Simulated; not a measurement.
Start of a relaxation of (Ga,Ir)2O3 alloy cell Ga7IrO12 (corundum start), prepared with a machine-learned potential:

```
CELL_PARAMETERS angstrom
     -0.00001    -5.87119    -4.54743
     -5.08461     2.93559    -4.54743
      5.08420     2.93536    -4.54711
ATOMIC_POSITIONS crystal
  Ga 0.36157 0.36178 0.86461
  Ga 0.35546 0.85598 0.35706
  Ga 0.86042 0.35554 0.35315
  Ir 0.84483 0.84708 0.84713
  Ga 0.64349 0.64391 0.14844
  Ga 0.64517 0.14779 0.63832
  Ga 0.14344 0.64406 0.64330
  Ga 0.14401 0.13922 0.14530
  Ir 0.15292 0.15517 0.65287
  Ga 0.14402 0.64454 0.14294
  Ga 0.64446 0.13958 0.14685
  Ga 0.63822 0.63843 0.63539
  Ga 0.86078 0.85599 0.35470
  Ga 0.85221 0.35483 0.86168
  Ga 0.35594 0.85656 0.85670
  Ga 0.35609 0.35651 0.35156
  O  0.74707 0.90324 0.59231
  O  0.75085 0.40441 0.10185
  O  0.24960 0.90007 0.09669
  O  0.25540 0.40723 0.59544
  O  0.25040 0.09586 0.39435
  O  0.24845 0.59742 0.90074
  O  0.74683 0.10622 0.90459
  O  0.75174 0.59704 0.40160
  O  0.90110 0.09890 0.25000
  O  0.90198 0.59265 0.74715
  O  0.40735 0.09802 0.75285
  O  0.40020 0.59980 0.25000
  O  0.10134 0.89866 0.75000
  O  0.10130 0.40172 0.24846
  O  0.59828 0.89870 0.25154
  O  0.59660 0.40340 0.75000
  O  0.09994 0.75040 0.40331
  O  0.09676 0.25293 0.90769
  O  0.59277 0.74460 0.90456
  O  0.59559 0.24915 0.39815
  O  0.89378 0.25317 0.59541
  O  0.90414 0.74960 0.10565
  O  0.40296 0.24826 0.09840
  O  0.40258 0.75155 0.59925
```

Computed with PBE (plane waves to 420 eV, PAW). No spin–orbit coupling. Its k-point mesh 3×3×3, Fermi–Dirac width 0.01 eV.

Held fixed: nothing of the cell; free forces relaxed under 0.03 eV/Å.

### Question
What does it relax into, and how much energy is released?

### Answer
The energy falls by 0.059 eV, and the end has space group C2, which the start had and the run cannot lower.

```
CELL_PARAMETERS angstrom
     -0.00256    -5.88350    -4.55465
     -5.09654     2.93953    -4.55465
      5.09407     2.94106    -4.55090
ATOMIC_POSITIONS crystal
  Ga 0.35933 0.36021 0.86157
  Ga 0.35639 0.85630 0.35502
  Ga 0.85765 0.35581 0.35459
  Ir 0.84579 0.84495 0.84664
  Ga 0.64456 0.64379 0.14916
  Ga 0.64662 0.14791 0.64096
  Ga 0.14593 0.64716 0.64181
  Ga 0.14268 0.14044 0.14672
  Ir 0.15505 0.15421 0.65336
  Ga 0.14370 0.64361 0.14498
  Ga 0.64419 0.14235 0.14541
  Ga 0.63979 0.64067 0.63843
  Ga 0.85956 0.85732 0.35328
  Ga 0.85209 0.35338 0.85904
  Ga 0.35284 0.85407 0.85819
  Ga 0.35621 0.35544 0.35084
  O  0.74692 0.90317 0.59368
  O  0.74929 0.40303 0.10007
  O  0.24914 0.90059 0.09880
  O  0.25487 0.40724 0.59437
  O  0.25326 0.09809 0.39463
  O  0.24999 0.59768 0.90291
  O  0.74625 0.10461 0.90230
  O  0.75014 0.59762 0.40220
  O  0.90019 0.09981 0.25000
  O  0.90412 0.59299 0.74707
  O  0.40701 0.09588 0.75293
  O  0.40122 0.59878 0.25000
  O  0.10291 0.89709 0.75000
  O  0.09904 0.40089 0.24926
  O  0.59911 0.90096 0.25074
  O  0.59619 0.40381 0.75000
  O  0.09941 0.75086 0.40120
  O  0.09683 0.25308 0.90632
  O  0.59276 0.74513 0.90563
  O  0.59697 0.25071 0.39993
  O  0.89539 0.25375 0.59770
  O  0.90191 0.74674 0.10537
  O  0.40238 0.24986 0.09780
  O  0.40232 0.75001 0.59709
```
